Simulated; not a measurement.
Starting geometry of a relaxation of a model of amorphous Si$_{30}$N$_{41}$Al, as a machine-learned potential (CHGNet) left it. It is a model cell: composition and starting density were chosen by hand, and all elements were melted together.

```
AlN41Si30
1.0
    9.31844     0.00000     0.00000
    0.00000     9.31844     0.00000
    0.00000     0.00000     9.31844
Si N Al
30 41 1
Direct
  0.79070   0.99325   0.72320
  0.10600   0.62937   0.88724
  0.91316   0.05570   0.94874
  0.20527   0.89230   0.68821
  0.00864   0.31990   0.37329
  0.91384   0.46670   0.63399
  0.44136   0.62169   0.25731
  0.52597   0.77717   0.66865
  0.65946   0.81381   0.24182
  0.67430   0.56172   0.47232
  0.70365   0.95178   0.47932
  0.67445   0.26620   0.59466
  0.10421   0.06037   0.21039
  0.55902   0.31107   0.30337
  0.95626   0.74180   0.44557
  0.43802   0.00167   0.27018
  0.29953   0.29105   0.21348
  0.84715   0.26304   0.16747
  0.25370   0.82133   0.43858
  0.28646   0.48447   0.41909
  0.34592   0.74945   0.92377
  0.54193   0.28206   0.00426
  0.59261   0.44920   0.74078
  0.20981   0.46221   0.72714
  0.41060   0.50801   0.98493
  0.36819   0.18619   0.76638
  0.09644   0.31313   0.99437
  0.93548   0.57493   0.16500
  0.56473   0.96934   0.95005
  0.92194   0.83090   0.18898
  0.30189   0.66271   0.36590
  0.95754   0.15801   0.29419
  0.42876   0.44325   0.29889
  0.92201   0.23767   0.99736
  0.85395   0.60080   0.51511
  0.57460   0.45344   0.92101
  0.76408   0.38659   0.70773
  0.17779   0.81037   0.86377
  0.50941   0.28282   0.68345
  0.96476   0.03905   0.77003
  0.17385   0.37632   0.32220
  0.37940   0.35199   0.06008
  0.73929   0.00289   0.90228
  0.99818   0.96056   0.08948
  0.04477   0.55113   0.73416
  0.24823   0.07384   0.68293
  0.83270   0.87227   0.36355
  0.99811   0.31861   0.55717
  0.24970   0.95637   0.29935
  0.66205   0.37123   0.44234
  0.39919   0.66287   0.08216
  0.42781   0.18105   0.29964
  0.79863   0.71894   0.11329
  0.55970   0.92592   0.38152
  0.47297   0.12907   0.91527
  0.29404   0.57175   0.85708
  0.49490   0.82545   0.85064
  0.74595   0.10355   0.57440
  0.18795   0.29906   0.82402
  0.29548   0.43714   0.58363
  0.56913   0.59696   0.62961
  0.09491   0.82525   0.54070
  0.66062   0.26247   0.14941
  0.54593   0.92633   0.12819
  0.35923   0.82699   0.59852
  0.05618   0.51433   0.02841
  0.69637   0.85445   0.63828
  0.61125   0.65191   0.32150
  0.18287   0.18954   0.10787
  0.02323   0.70018   0.27442
  0.89319   0.42038   0.25274
  0.07837   0.17979   0.68542
```

Level of theory: PBE, scalar-relativistic without spin-orbit coupling (plane waves to 420 eV, PAW). Sampling: the zone centre alone; Fermi-Dirac width 0.02 eV; no spin polarisation. The cell may change its shape at fixed volume.

Neighbours within Si-Si 2.60 Å, Si-N 2.16 Å, Si-Al 2.55 Å, N-N 1.70 Å, N-Al 2.30 Å, Al-Al 2.66 Å count as bonded. Two cations that share two anions don't count as bonded, nor two that share one unless they lie closer than Si-Si 2.38 Å, Si-Al 2.48 Å, Al-Al 2.59 Å.

### Question
What does the relaxation do?

### Answer
The energy falls by 22 meV/atom in 10 steps, and the largest force component goes from 0.95 to 0.030 eV/Å. Self-consistency was reached. Stress components of up to 3.9 GPa stay. Mean coordination at one set of cut-offs (metal atoms count anions alone where O, N, F or Cl are present): Si 4.07 to 4.07, N 3.07 to 3.07, Al 4.00 to 4.00. A later run seeded with moments lost them.

### Question
Which 12 atoms move most, and how (Å, apart from the cell's own change and a common shift)?

### Answer

| atom | dx | dy | dz |
|---|---|---|---|
| N54 | -0.09 | -0.14 | 0.05 |
| N39 | 0.09 | -0.08 | 0.07 |
| N44 | -0.05 | 0.09 | 0.08 |
| N36 | 0.02 | -0.12 | -0.01 |
| N55 | -0.06 | -0.05 | 0.09 |
| N66 | -0.06 | 0.08 | -0.05 |
| N60 | 0.10 | 0.04 | 0.03 |
| Si22 | -0.05 | -0.09 | 0.03 |
| N47 | -0.09 | -0.02 | -0.05 |
| Si17 | 0.00 | 0.09 | 0.05 |
| N38 | -0.09 | 0.00 | -0.05 |
| N69 | 0.01 | 0.07 | 0.07 |
